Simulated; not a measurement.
```
CELL_PARAMETERS angstrom
     11.31955     0.00014    -0.00045
      0.00014    11.31845    -0.00009
     -0.00045    -0.00009    11.32156
ATOMIC_POSITIONS crystal
  Zn 0.50035 0.99999 0.00047
  Zn 0.75460 0.25622 0.00383
  Zn 0.75473 0.99445 0.24665
  Zn 0.99510 0.99587 0.00408
  Zn 0.24923 0.25097 0.00058
  Zn 0.50134 0.50048 0.99962
  Zn 0.75419 0.75259 0.00502
  Zn 0.25007 0.00156 0.25075
  Zn 0.50594 0.25603 0.25587
  Zn 0.74952 0.49140 0.25126
  Zn 0.50145 0.00034 0.49938
  Zn 0.74915 0.25954 0.49886
  Zn 0.74935 0.00203 0.75012
  Zn 0.99985 0.50030 0.00897
  Zn 0.24513 0.74344 0.00403
  Zn 0.99631 0.25566 0.24663
  Zn 0.24922 0.50934 0.25143
  Zn 0.49583 0.74344 0.25541
  Zn 0.99993 0.00035 0.49845
  Zn 0.25451 0.25663 0.50340
  Zn 0.50042 0.49995 0.49836
  Zn 0.74528 0.74321 0.50319
  Zn 0.24933 0.99877 0.75016
  Zn 0.49608 0.25605 0.74489
  Zn 0.74958 0.50087 0.74160
  Zn 0.99892 0.74810 0.24273
  Zn 0.99507 0.49604 0.50346
  Zn 0.25432 0.74372 0.49445
  Zn 0.99406 0.25605 0.74580
  Zn 0.25482 0.49506 0.74526
  Zn 0.50566 0.74338 0.74529
  Zn 0.00072 0.74788 0.75020
  Se 0.62765 0.12674 0.12668
  S  0.87490 0.37715 0.12663
  Se 0.87327 0.12797 0.37389
  Se 0.12219 0.12551 0.12533
  Se 0.37498 0.37784 0.12817
  Se 0.62666 0.62345 0.12794
  S  0.87624 0.87296 0.12556
  Se 0.37639 0.12828 0.37608
  S  0.62522 0.37835 0.37760
  Se 0.87378 0.62246 0.37366
  Se 0.62534 0.12943 0.62339
  S  0.87186 0.37685 0.62342
  Se 0.87516 0.12699 0.87632
  S  0.12336 0.62423 0.12684
  Se 0.37405 0.87184 0.12639
  Se 0.12501 0.37786 0.37487
  S  0.37641 0.62140 0.37628
  Se 0.62542 0.87201 0.37466
  Se 0.12478 0.12825 0.62471
  S  0.37799 0.37837 0.62174
  S  0.62375 0.62030 0.62193
  Se 0.87352 0.87327 0.62447
  Se 0.37539 0.12679 0.87366
  Se 0.62666 0.37644 0.87243
  Se 0.87452 0.62270 0.87634
  Se 0.12473 0.87181 0.37274
  Se 0.12621 0.62206 0.62333
  Se 0.37633 0.87180 0.62358
  Se 0.12326 0.37716 0.87492
  Se 0.37493 0.62375 0.87360
  Se 0.62619 0.87290 0.87502
  Se 0.12380 0.87333 0.87765
```

The mixing enthalpy is taken against the end members in the zinc blende type, relaxed in the same cell and mesh.

Method: PBE (plane waves to 420 eV, PAW). Spin–orbit coupling is left out; PBE gaps are too small against experiment. Its k-point mesh 2×2×2 shifted by 0.5, 0.5, 0.5, Fermi–Dirac width 0.01 eV.

Q: Give the composition and order of this alloy cell, and its volume, bond lengths, mixing enthalpy and gap.

A: A 64-atom cell of Zn(S,Se) started in the zinc blende structure, site fractions S 0.250, Se 0.750, short-range order 0.00 among the nearest mixed sites of the first mixed sublattice (0 is random, a negative value favours unlike neighbours), space group P1 at the end.
- volume per atom: 22.66 Å³
- Se–Zn bonds (within 1.22 times the sum of covalent radii): 2.475 Å on average, from 2.455 to 2.496 (96)
- S–Zn bonds (within 1.22 times the sum of covalent radii): 2.382 Å on average, from 2.368 to 2.402 (32)
- mixing enthalpy per site of the mixed sublattice: 12 meV
- departure of the mean lattice parameter from Vegard's line: under 0.15 %, inside the noise of the relaxations
- PBE gap over the mesh and listed points off it: 1.31 eV
- gap bowing from this cell (PBE): 0.3 eV
